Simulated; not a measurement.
Starting structure for the (31-42) surface of hcp Ru in its 1x1 cell, outermost plane spacing 0.21 Å in the ideal cut.

```
CELL_PARAMETERS angstrom
      6.37560     0.00000     0.00000
     -0.59412     6.90662     0.00000
      0.00000     0.00000    26.50000
ATOMIC_POSITIONS crystal
  Ru 0.46135 0.82401 0.30729
  Ru 0.04589 0.75362 0.31516
  Ru 0.21496 0.11283 0.33089
  Ru 0.79950 0.04243 0.33876
  Ru 0.96858 0.40164 0.35449
  Ru 0.55312 0.33125 0.36235
  Ru 0.72220 0.69046 0.37808
  Ru 0.30674 0.62006 0.38595
  Ru 0.47582 0.97927 0.40168
  Ru 0.06035 0.90888 0.40955
  Ru 0.22943 0.26808 0.42528
  Ru 0.81397 0.19769 0.43314
  Ru 0.98305 0.55690 0.44887
  Ru 0.56759 0.48650 0.45674
  Ru 0.73667 0.84571 0.47247
  Ru 0.32121 0.77532 0.48034
  Ru 0.49028 0.13453 0.49607
  Ru 0.07482 0.06413 0.50393
  Ru 0.24390 0.42334 0.51966
  Ru 0.82844 0.35295 0.52753
  Ru 0.99752 0.71216 0.54326
  Ru 0.58206 0.64176 0.55113
  Ru 0.75113 0.00097 0.56686
  Ru 0.33567 0.93058 0.57472
  Ru 0.50475 0.28979 0.59045
  Ru 0.08929 0.21939 0.59832
  Ru 0.25837 0.57860 0.61405
  Ru 0.84291 0.50821 0.62192
  Ru 0.01198 0.86742 0.63765
  Ru 0.59652 0.79702 0.64551
  Ru 0.76560 0.15623 0.66124
  Ru 0.35014 0.08584 0.66911
  Ru 0.51922 0.44504 0.68484
  Ru 0.10376 0.37465 0.69271
```

Calculation: PBE (plane waves to 420 eV, PAW).

Set-up: 34 atoms, 10.2 Å thick at the start (thin: gaps and levels are the slab's own); mesh 6x6x1; 0.1 eV smearing; dipole correction on; all atoms relaxed; held to the start's symmetry, so lower structures may exist; no spin, no spin-orbit, no U.

Task: Which atoms move most when this structure relaxes, how far, and what energy is gained?

Result: the energy falls by 0.73 eV. Moves over a fifth of the largest (Å, atoms counted from 1):

```json
[
 {"atom": "Ru1", "Δx": "-0.01", "Δy": "0.05", "Δz": "0.14"},
 {"atom": "Ru34", "Δx": "0.01", "Δy": "-0.05", "Δz": "-0.14"},
 {"atom": "Ru3", "Δx": "0.00", "Δy": "-0.05", "Δz": "0.12"},
 {"atom": "Ru32", "Δx": "0.00", "Δy": "0.05", "Δz": "-0.12"},
 {"atom": "Ru2", "Δx": "-0.02", "Δy": "0.01", "Δz": "0.12"},
 {"atom": "Ru33", "Δx": "0.02", "Δy": "-0.01", "Δz": "-0.12"},
 {"atom": "Ru4", "Δx": "0.04", "Δy": "-0.01", "Δz": "0.05"},
 {"atom": "Ru31", "Δx": "-0.04", "Δy": "0.01", "Δz": "-0.05"},
 {"atom": "Ru5", "Δx": "0.01", "Δy": "-0.04", "Δz": "0.03"},
 {"atom": "Ru30", "Δx": "-0.01", "Δy": "0.04", "Δz": "-0.03"},
 {"atom": "Ru6", "Δx": "0.02", "Δy": "0.01", "Δz": "0.03"},
 {"atom": "Ru7", "Δx": "-0.04", "Δy": "-0.01", "Δz": "0.02"},
 {"atom": "Ru8", "Δx": "0.02", "Δy": "0.01", "Δz": "-0.03"},
 {"atom": "Ru27", "Δx": "-0.02", "Δy": "-0.01", "Δz": "0.03"},
 {"atom": "Ru28", "Δx": "0.04", "Δy": "0.01", "Δz": "-0.02"},
 {"atom": "Ru29", "Δx": "-0.02", "Δy": "-0.01", "Δz": "-0.03"},
 {"atom": "Ru11", "Δx": "-0.01", "Δy": "0.02", "Δz": "-0.02"},
 {"atom": "Ru24", "Δx": "0.01", "Δy": "-0.02", "Δz": "0.02"}
]
```

Path of the relaxation:

```tsv
step	E − E_final (eV)	largest force component (eV/Å)
1	0.727	1.512
2	0.128	0.827
3	0.008	0.105
4	0.002	0.039
5	0.000	0.027
7	0.000	0.008
```
